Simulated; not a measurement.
Partial pair distribution functions of a relaxed model of amorphous IGZO (In$_{10}$Ga$_{10}$Zn$_{10}$O$_{40}$), broadened by 0.06 Å; density 5.48 g/cm³. Method: PBE, scalar-relativistic without spin-orbit coupling (plane waves to 420 eV, PAW).

Preparation: random packing, a CHGNet melt and quench, and a DFT relaxation. O atoms were pushed apart under 1.9 Å during the dynamics, to hinder bonds among them. The hot cell started wider than the set density and was brought back towards it in steps. It is the lowest in DFT energy of 2 quenches. It is a model cell: composition and starting density were chosen by hand, and all elements were melted together. No dispersion term was used. A short ab initio anneal came between quench and relaxation. Its density started from a set value of 5.48 and ended at 5.48 g/cm³. Cooling (nominally 170 K/ps over its main leg) ran many orders faster than in experiment, which tends to leave more defects and strain. Values belong to this one cell and scatter from quench to quench. The volume was held where the preparation left it, at a PBE pressure of 0.0 GPa. Stress components on the final sampling reach 0.9 GPa.

```tsv
r (Å)	g In-O	g Ga-O	g In-In	g Ga-Ga
1.60	0.00	0.00	0.00	0.00
1.70	0.00	0.37	0.00	0.00
1.80	0.00	5.89	0.00	0.00
1.90	0.14	11.22	0.00	0.00
2.00	2.23	3.14	0.00	0.00
2.10	6.44	0.69	0.00	0.00
2.20	6.55	0.26	0.00	0.00
2.30	3.43	0.01	0.00	0.00
2.40	1.71	0.04	0.00	0.00
2.50	1.05	0.20	0.00	0.00
2.60	0.27	0.20	0.00	0.00
2.70	0.01	0.23	0.00	0.00
2.80	0.00	0.14	0.00	0.10
2.90	0.08	0.01	0.12	1.01
3.00	0.12	0.05	0.99	0.62
3.10	0.01	0.17	0.53	0.03
3.20	0.01	0.25	0.44	0.57
3.30	0.15	0.15	3.78	2.93
3.40	0.30	0.62	4.55	3.35
3.50	0.41	1.28	2.00	2.26
3.60	0.61	0.92	1.24	0.75
3.70	0.78	0.78	2.32	0.49
3.80	1.12	1.29	2.89	0.22
3.90	1.84	1.20	0.97	0.84
4.00	2.15	1.62	0.56	0.80
4.10	1.17	1.94	0.49	0.61
4.20	0.73	1.52	0.91	0.86
4.30	0.70	1.38	0.64	0.50
4.40	0.76	1.55	0.04	0.53
4.50	1.29	1.63	0.00	0.14
4.60	1.56	1.20	0.00	0.67
4.70	1.56	1.08	0.01	1.67
4.80	1.26	1.14	0.30	1.51
4.90	1.55	0.99	0.97	1.38
```

Within 2.70 Å each In has 5.60 O neighbours on average.
